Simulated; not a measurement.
Cubic perovskite RbMnF₃ was calculated with r²SCAN (PAW).

Settings: plane-wave cutoff 560 eV, 8×8×8 k mesh, Fermi–Dirac smearing 0.01 eV, spin-polarised start, scalar-relativistic PAW data made under PBE.

Computed at the level's own relaxed cell.

Task: What does this level give for the pressure derivative B′ of the bulk modulus, volume per atom, lattice parameter a and bulk modulus B0?

Result: 
* **pressure derivative B′ of the bulk modulus**: 4.7
* **volume per atom**: 15.18 Å³/atom
* **lattice parameter a**: 4.234 Å
* **bulk modulus B0**: 71.9 GPa

Measured, for comparison: equilibrium volume per atom 15.24 Å³/atom (room temperature, not corrected to a static lattice; as tabulated in Dubrovin et al. (2021), arXiv:2110.13026). Computed (rounded) less measured: equilibrium volume per atom -0.4 %. A static lattice is as a rule a little smaller and stiffer than an uncorrected measurement, which narrows the difference in the equilibrium volume per atom and would widen misses of the other sign.

Note: the run is ferromagnetic (one Mn per cell, 5 μB), an order that was assumed, whereas real RbMnF₃ is an antiferromagnet at low temperature; the relaxation could not lower the start's symmetry, so the cell can be a saddle point above a distorted one.

The result took roughly 8 core-minutes.
